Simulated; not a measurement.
Data:

Host crystal: wurtzite AlN, with a band gap (PBE, scalar-relativistic without spin-orbit coupling).

End structure of Ru on the 1x1 (10-10) surface of wurtzite AlN (cut with top plane Al + N), one in a 2x1 cell, started at the site 'top Al #2':

```
CELL_PARAMETERS angstrom
      6.26051     0.00000     0.00000
      0.00000     5.01816     0.00000
      0.00000     0.00000    28.50000
ATOMIC_POSITIONS crystal
  Al 0.25000 0.02241 0.35083
  Al 0.75000 0.02241 0.35083
  N  0.25000 0.37314 0.34316
  N  0.75000 0.37314 0.34316
  Al 0.00000 0.48987 0.37024
  Al 0.50000 0.48987 0.37024
  N  0.00000 0.87145 0.37292
  N  0.50000 0.87145 0.37292
  Al 0.00000 0.99850 0.43815
  Al 0.50000 0.99850 0.43815
  N  0.00000 0.37756 0.43675
  N  0.50000 0.37756 0.43675
  Al 0.25000 0.49439 0.46754
  Al 0.75000 0.49439 0.46754
  N  0.25000 0.87668 0.46832
  N  0.75000 0.87668 0.46832
  Al 0.25390 0.99631 0.53213
  Al 0.74610 0.99631 0.53213
  N  0.25499 0.37746 0.53154
  N  0.74501 0.37746 0.53154
  Al 0.00000 0.49677 0.56008
  Al 0.50000 0.49650 0.56536
  N  0.00000 0.87449 0.56042
  N  0.50000 0.87958 0.56639
  Al 0.00000 0.99753 0.62285
  Al 0.50000 0.99413 0.63256
  N  0.00000 0.36804 0.62150
  N  0.50000 0.37625 0.63202
  Al 0.23167 0.50193 0.65593
  Al 0.76833 0.50193 0.65593
  N  0.23850 0.87463 0.65715
  N  0.76150 0.87463 0.65715
  Ru 0.00000 0.79772 0.70677
```

Set-up: 33 atoms, 8.9 Å thick at the start under the adsorbate (thin: gaps and levels are the slab's own); mesh 3x4x1; 0.01 eV smearing; dipole correction on; 16 atoms held, the rest relaxed; symmetry of the start imposed; spin-polarised, no spin-orbit, no U, no dispersion correction. The starting moment vanished. At the end it is bonded to 3 Al + 2 N. In PBE it is, or lies within 0.03 eV of, the lowest of the starts that converged.

A negative adsorption energy means that the adsorbate is more stable on the surface than in its reference.

**Question.** Give the adsorption energy against an atom of hcp Ru at the level PBE.

**Answer.** 3.46 eV

**Question.** What is the computed change of the step from the bottom to the top vacuum level, against the clean slab (PBE)?

**Answer.** -0.31 eV
